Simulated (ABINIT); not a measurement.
# Worked example: self-consistent single point of a (001) slab of ZrB2 (cut from a parent of space group no. 191; 6 atoms in the cell) in ABINIT

Level of theory: PBE, PAW (JTH v2.0 PBE PAW) (plane waves; ABINIT).

This input was run:

```
# ZrB2, JTH v2.0 PBE PAW
pp_dirpath "./"
pseudos "Zr.GGA_PBE-JTH.xml, B.GGA_PBE-JTH.xml"
acell 3*1.0 Angstrom
rprim
         3.1700002714   -0.0000000630    0.0000000000
        -1.5850000811    2.7453007965    0.0000000000
         0.0000000000    0.0000000000   17.2950000000
natom 6
ntypat 2
znucl 40 5
typat 1 1 2 2 2 2
xred
         0.0000000000    0.0000000000    0.4489740000
         0.0000000000    0.0000000000    0.6530790000
         0.6666666667    0.3333333333    0.3469210000
         0.3333333333    0.6666666667    0.3469210000
         0.6666666667    0.3333333333    0.5510260000
         0.3333333333    0.6666666667    0.5510260000
ecut 20
pawecutdg 40
ixc 11
occopt 3
tsmear 0.00367493
nband 24
kptopt 1
ngkpt 10 10 1
nshiftk 1
shiftk 0 0 0
nstep 50
toldfe 1.0e-09
diemac 20
prtwf 0
prtden 0
prtvol 1
```

Output (repeated stretches shortened):

```
 Symmetries : space group P6 m m (#183); Bravais hP (primitive hexag.)

 -outvars: echo values of preprocessed input variables --------
            acell      1.8897261329E+00  1.8897261329E+00  1.8897261329E+00 Bohr
           diemac      2.00000000E+01
             ecut      2.00000000E+01 Hartree
              ixc          11
         kptrlatt       10    0    0      0   10    0      0    0    1
          kptrlen      5.99043235E+01
            natom           6
            nband          24
            ngfft          27      27     135
          ngfftdg          36      36     192
             nkpt          14
            nstep          50
             nsym          12
           ntypat           2
           occopt           3
        pawecutdg      4.00000000E+01 Hartree
            rprim      3.1700002714E+00 -6.3000000000E-08  0.0000000000E+00
                      -1.5850000811E+00  2.7453007965E+00  0.0000000000E+00
                       0.0000000000E+00  0.0000000000E+00  1.7295000000E+01
          spgroup         183
           toldfe      1.00000000E-09 Hartree
           tsmear      3.67493000E-03 Hartree
            typat      1  1  2  2  2  2
           useylm           1
             xred      0.0000000000E+00  0.0000000000E+00  4.4897400000E-01
                       0.0000000000E+00  0.0000000000E+00  6.5307900000E-01
                       6.6666666667E-01  3.3333333333E-01  3.4692100000E-01
                       3.3333333333E-01  6.6666666667E-01  3.4692100000E-01
                       6.6666666667E-01  3.3333333333E-01  5.5102600000E-01
                       3.3333333333E-01  6.6666666667E-01  5.5102600000E-01
            znucl       40.00000    5.00000

== DATASET  1 ==================================================================

 Exchange-correlation functional for the present dataset will be:
  GGA: Perdew-Burke-Ernzerhof functional - ixc=11
 Citation for XC functional:
  J.P.Perdew, K.Burke, M.Ernzerhof, PRL 77, 3865 (1996)

 Real(R)+Recip(G) space primitive vectors, cartesian coordinates (Bohr,Bohr^-1):
 R(1)=  5.9904324 -0.0000001  0.0000000  G(1)=  0.1669329  0.0963787  0.0000000
 R(2)= -2.9952161  5.1878667  0.0000000  G(2)=  0.0000000  0.1927575  0.0000000
 R(3)=  0.0000000  0.0000000 32.6828135  G(3)=  0.0000000  0.0000000  0.0305971
 Unit cell volume ucvol=  1.0157022E+03 bohr^3
 Angles (23,13,12)=  9.00000000E+01  9.00000000E+01  1.20000000E+02 degrees

 Coarse grid specifications (used for wave-functions):

 getcut: wavevector=  0.0000  0.0000  0.0000  ngfft=  27  27 135
         ecut(hartree)=     20.000   => boxcut(ratio)=   2.03660

 Fine grid specifications (used for densities):

 getcut: wavevector=  0.0000  0.0000  0.0000  ngfft=  36  36 192
         ecut(hartree)=     40.000   => boxcut(ratio)=   2.06342

   1.72726088E+03                                ecore*ucvol(ha*bohr**3)

_setup2: Arith. and geom. avg. npw (full set) are    4338.410    4338.354

--- !BeginCycle
solver: {iscf: 17, nstep: 50, nline: 4, wfoptalg: 10, }
tolerances: {toldfe: 1.00E-09, }
...

     iter   Etot(hartree)      deltaE(h)  residm     nres2
 ETOT  1  -106.71739939804    -1.067E+02 7.821E-02 3.477E+01
 ETOT  2  -106.72014702928    -2.748E-03 1.882E-02 2.953E+01
 ETOT  3  -106.60723072536     1.129E-01 3.644E-02 7.713E+00
 ETOT  4  -106.53957269768     6.766E-02 6.037E-03 8.238E-01
 ETOT  5  -106.53845498941     1.118E-03 3.018E-03 1.004E-01
 ETOT  6  -106.53807993281     3.751E-04 1.585E-03 9.332E-02
   [... 17 lines left out ...]
 ETOT 24  -106.53673180118    -4.118E-08 3.373E-05 9.166E-09
 ETOT 25  -106.53673181246    -1.127E-08 6.880E-06 6.080E-09
 ETOT 26  -106.53673181571    -3.255E-09 1.691E-05 4.850E-10
 ETOT 27  -106.53673181541     3.041E-10 3.411E-06 2.382E-10
 ETOT 28  -106.53673181563    -2.256E-10 8.352E-06 2.112E-10

 At SCF step   28, etot is converged :
  for the second time, diff in etot=  2.256E-10 < toldfe=  1.000E-09

 Cartesian components of stress tensor (hartree/bohr^3)
  sigma(1 1)=  9.14223803E-05  sigma(3 2)=  0.00000000E+00
  sigma(2 2)=  9.14223803E-05  sigma(3 1)=  0.00000000E+00
  sigma(3 3)=  9.49886898E-05  sigma(2 1)= -2.59839811E-14

 ----iterations are completed or convergence reached----

 reduced coordinates (array xred) for    6 atoms
       0.000000000000      0.000000000000      0.448974000000
       0.000000000000      0.000000000000      0.653079000000
       0.666666666667      0.333333333333      0.346921000000
       0.333333333333      0.666666666667      0.346921000000
       0.666666666667      0.333333333333      0.551026000000
       0.333333333333      0.666666666667      0.551026000000
 cartesian forces (eV/Angstrom) at end:
    1     -0.00000000000000     0.00000000000000    -0.97733786067179
    2     -0.00000000000000     0.00000000000000    -0.61728602124460
    3     -0.00000000000000     0.00000000000000     0.44834006313042
    4      0.00000000000000    -0.00000000000000     0.44834006313042
    5     -0.00000000000000    -0.00000000000000     0.34897187782777
    6      0.00000000000000     0.00000000000000     0.34897187782777
 frms,max,avg= 3.3181418E-01 9.7733786E-01   0.000E+00  0.000E+00  4.357E-05 e/A
 length scales=  1.889726132886  1.889726132886  1.889726132886 bohr
              =  1.000000000000  1.000000000000  1.000000000000 angstroms
 Fermi (or HOMO) energy (hartree) =   0.07307   Average Vxc (hartree)=  -0.23387
 Eigenvalues (hartree) for nkpt=  14  k points:
 kpt#   1, nband= 24, wtk=  0.01000, kpt=  0.0000  0.0000  0.0000 (reduced coord)
  -1.72273   -1.69702   -0.92458   -0.90013   -0.89803   -0.89803   -0.87493   -0.87493
  -0.35583   -0.28734   -0.13166   -0.04430    0.00685    0.00685    0.04114    0.06660
   0.07310    0.07310    0.12057    0.12512    0.12512    0.14087    0.14087    0.19068
      occupation numbers for kpt#   1
   2.00000    2.00000    2.00000    2.00000    2.00000    2.00000    2.00000    2.00000
   2.00000    2.00000    2.00000    2.00000    2.00000    2.00000    1.99966    1.70616
   0.99498    0.99498    0.00000    0.00000    0.00000    0.00000    0.00000    0.00000
 prteigrs : prtvol=0 or 1, do not print more k-points.

--- !EnergyTerms
comment             : Components of total free energy in Hartree
kinetic             :  3.10883021530639E+01
hartree             :  2.62836789765313E+02
xc                  : -1.80500351506191E+01
Ewald energy        :  1.68228983891653E+02
psp_core            :  1.70055833143237E+00
local_psp           : -5.75301302975251E+02
spherical_terms     :  2.29654327762863E+01
internal            : -1.06531271208121E+02
'-kT*entropy'       : -5.46298028803274E-03
total_energy        : -1.06536734188409E+02
total_energy_eV     : -2.89901196919159E+03
...

-Cartesian components of stress tensor (GPa)         [Pressure= -2.7247E+00 GPa]
- sigma(1 1)=  2.68973884E+00  sigma(3 2)=  0.00000000E+00
- sigma(2 2)=  2.68973884E+00  sigma(3 1)=  0.00000000E+00
- sigma(3 3)=  2.79466327E+00  sigma(2 1)= -7.64474989E-10

 Calculation completed.
```

The run converged in 28 iterations.

The starting cell has typed, rounded lattice constants, without a prior relaxation at this level. The slab is cut from that crystal, and its faces are unrelaxed. Spin polarisation is off, though cut faces can carry moments; the slab shows no gap. The two faces of this cut differ, and no dipole correction was used.

These are the values that this program gave, and no reference: the one-centre exchange-correlation terms come from a truncated expansion.

Cost on one core of a shared machine: roughly 4 min.
